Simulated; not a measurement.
GaSe (R3m, No. 160, 4 atoms in the cell; start mp-11342; a measured phase of this formula has another space group)

The numbers are results of PBE-D3(BJ) (PAW), not measurements.

Cell: relaxed at this level.

```
Quantity                         Value
-------------------------  -----------
interlayer binding energy  19.1 meV/Å²
layer repeat distance          7.935 Å
```

Note: a polar monolayer was run without dipole correction; the relaxation could not lower the start's symmetry, so the cell can be a saddle point above a distorted one.

Cost on a shared machine: roughly 6 core-minutes.

A start named mp-… is a Materials Project structure, which need not be a measured phase.
